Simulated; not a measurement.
Base system: Ta in the bcc (W type) structure (space group Im-3m, No. 229; a = 3.321 Å; relaxed with 0.1 eV smearing). Axes: x, y, z lie along the cube axes.

Level of theory: PBE, without spin-orbit coupling, earlier PAW set.

A first run, uniaxial strain ε_zz = −1.28 %, gives secant values C11 ≈ 270 GPa and C12 ≈ 170 GPa from its stress. A second run applies uniaxial stress, 3 GPa tension along x.

Problem. What does linear elasticity predict for Young's modulus in the second run, and what does the run give?

Solution. Linear elasticity: (C11 − C12)(C11 + 2 C12)/(C11 + C12) = 140 GPa. The run gives 140 GPa; any difference comes from nonlinear terms at these strains and numerical noise.

Stability under load was not tested beyond the relaxation. All final runs are without spin polarisation.
